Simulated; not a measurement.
Base system: a 12-atom supercell of ZrO₂ (space group P4_2/nmc, No. 137; a = 3.621 Å, c = 5.284 Å) at its relaxed geometry.

Computed with PBE (plane waves to 420 eV, PAW, no spin-orbit coupling), earlier PAW set.

For the base:

| Property | Result |
|---|---|
| Pressure | 0.0 GPa |

The change: one O atom is replaced by S, atoms relaxed at fixed cell, starting from a slightly rattled geometry.

Tabulated Pauling electronegativity and covalent radius: O 3.44, 0.66 Å; S 2.58, 1.05 Å.

### Question
How does this affect the largest displacement of a host atom from its site in the perfect cell?

### Answer
The largest displacement of a host atom from its site in the perfect cell comes out as 0.53 Å.

### Question
Predict the new shift of the substituted atom off its lattice site.

### Answer
The shift of the substituted atom off its lattice site is 0.17 Å.

### Question
How does this affect the pressure?

### Answer
The pressure goes from zero to 24.9 GPa.

The magnetic state is the one reached from the starting moments; the real material's order can differ, and small cells can't hold many antiferromagnetic ones. In so small a cell the defect repeats every few ångströms: this is an ordered compound, not a dilute defect. Starting moments died away, wholly or in part, for S on a O site; another magnetic solution may exist. The defect cell is spin-polarised and ends with 0.0 μB. This is not the structure that ZrO2 has at room temperature and ambient pressure.

The program is a quantum-chemistry and plane-wave code.
